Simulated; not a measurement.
Consider NaCl in the rock salt structure (space group Fm-3m, No. 225; a = 5.608 Å). Axes: x, y, z lie along the cube axes.

Computed with an electronic-structure code, r2SCAN, PAW, cutoff 500 eV, spin-orbit coupling left out.

Strains are applied to the cell and any free atomic positions relax; under biaxial strain the out-of-plane vector relaxes too; under stress the whole cell relaxes.

One change was made to it. Results:

| quantity | base | after |
|---|---|---|
| band gap | 5.97 eV | 5.95 eV |
| energy relative to the base (free energy F) | 0 meV/atom | +0.7 meV/atom |
| shortest interatomic distance | 2.804 Å | 2.790 Å |

Q: Name the change that was made.
A) biaxial strain +0.99 %, plane normal [001], relaxed out of plane
B) strain tensor (xx, yy, zz, yz, xz, xy) = (−0.50, −0.09, −0.04, +1.01, +0.12, +0.80) %
C) uniaxial stress, 2 GPa compression along z

A: B, strain tensor (xx, yy, zz, yz, xz, xy) = (−0.50, −0.09, −0.04, +1.01, +0.12, +0.80) %. For comparison, the band gap in the other runs: biaxial strain +0.99 %, plane normal [001], relaxed out of plane gives 5.90 eV; uniaxial stress, 2 GPa compression along z gives 6.04 eV.

Stability under load was not tested beyond the relaxation.
